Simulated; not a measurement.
A structure of GaN-ML on MoSe2 (MoSe2 trigonal-prismatic (1H); the planes next to the gap being Se below and Ga/N above; GaN-ML a predicted or substrate-bound sheet, here free; layers strained to one cell) off equilibrium:

```xyz
5
Lattice="3.2823 0.0000 0.0000 -1.6411 2.8425 0.0000 0.0000 0.0000 24.6900" Properties=species:S:1:pos:R:3 pbc="T T T"
Se     1.6411     0.9475     9.0000
Mo     0.0000     1.8950    10.6700
Se     1.6411     0.9475    12.3400
Ga     0.0000     1.8950    15.6900
N      0.0000     0.0000    15.6900
```

Level of theory: PBE (plane waves to 420 eV, PAW). Scalar-relativistic, without spin–orbit coupling; the runs are not spin-polarised. Its k-point mesh 12×12×1, Fermi–Dirac width 0.01 eV. A dipole correction is on.

Task: What forces act on the atoms (eV/Å, in the order given)?

Result: 
```
atom     Fx     Fy      Fz
----  -----  -----  ------
Se1   0.000  0.000  -0.208
Mo2   0.000  0.000  -0.003
Se3   0.000  0.000   0.140
Ga4   0.000  0.000   0.003
N5    0.000  0.000   0.067
```
